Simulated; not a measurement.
Start of a relaxation of (Ga,In)(As,P) alloy cell Ga5In3As4P4 (zinc blende start), prepared with a machine-learned potential:

```xyz
16
Lattice="0.0035 5.7742 5.7745 5.7819 -0.0086 5.7866 5.7763 5.7806 -0.0029" Properties=species:S:1:pos:R:3 pbc="T T T"
In    -0.0053     0.1194    -0.0394
In     2.8133     2.8419     0.0327
Ga     2.9631     0.0245     2.8541
Ga     5.7883     2.7598     2.9197
Ga    -0.0313     2.9184     2.7680
In     2.7935     5.8571     2.8286
Ga     2.9543     2.8615     5.8352
Ga     5.7805     5.7517     5.8968
P      1.4468     1.4321     1.6097
As     4.4405     4.2602     1.5377
P      4.2458     1.5040     4.2817
As     7.1672     4.4048     4.2586
As     1.4488     4.1693     4.3503
As     4.4959     7.2129     4.3349
P      4.3486     4.3353     7.2227
P      7.1653     7.3030     7.1376
```

Level of theory: PBE (plane waves to 420 eV, PAW). Scalar-relativistic, without spin–orbit coupling. Its k-point mesh 4×4×4, Fermi–Dirac width 0.01 eV.

Held fixed: nothing of the cell; free forces relaxed under 0.03 eV/Å.

What does it relax into, and how much energy is released?

The energy falls by 0.240 eV, and the end has space group P1.

```xyz
16
Lattice="0.0071 5.7862 5.7822 5.8107 -0.0204 5.8097 5.7923 5.7953 -0.0020" Properties=species:S:1:pos:R:3 pbc="T T T"
In    -0.0004     0.0634    -0.0054
In     2.8592     2.8795     0.0199
Ga     2.9265     0.0248     2.8891
Ga     5.7996     2.8283     2.9081
Ga     0.0037     2.8963     2.8364
In     2.8587     5.8322     2.8674
Ga     2.9294     2.8632     5.8135
Ga     5.8057     5.7799     5.8489
P      1.4570     1.4426     1.5732
As     4.4196     4.2803     1.5169
P      4.3054     1.4882     4.3021
As     7.1987     4.3863     4.2960
As     1.4548     4.2194     4.3440
As     4.4756     7.2363     4.3430
P      4.3616     4.3279     7.2470
P      7.2022     7.2811     7.1867
```
